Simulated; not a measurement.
# Element substitutions in K

The reference is K in the bcc (W type) structure (space group Im-3m, No. 229).

```
K
1.0
   -2.60616     2.60616     2.60616
    2.60616    -2.60616     2.60616
    2.60616     2.60616    -2.60616
K
1
Direct
  0.00000   0.00000   0.00000
```

Each row replaces one element on all its sites; cell and atoms are relaxed.

Levels (PAW): PBEsol (420 eV, scalar-relativistic without spin-orbit coupling); r2SCAN (500 eV, no SOC).

Pressures by level, all at the geometries relaxed with PBEsol:

| case | PBEsol | r2SCAN |
|---|---|---|
| base | 0.0 GPa | 0.3 GPa |
| K → H | 0.0 GPa | 0.4 GPa |
| K → Ca | 0.0 GPa | 1.3 GPa |
| K → La | 0.0 GPa | 2.8 GPa |

Single points use the geometry relaxed with PBEsol. Their cutoffs differ, which shifts pressures a little. Whether these cells are dynamically stable was not tested. The H case is a hypothetical bcc crystal of single atoms: at ambient pressure hydrogen consists of H2 molecules. For La in this form, whether it has been made was not checked. The final runs are not spin-polarised. This is not the structure that Ca has at room temperature and ambient pressure. This is not the structure that La has at room temperature and ambient pressure.
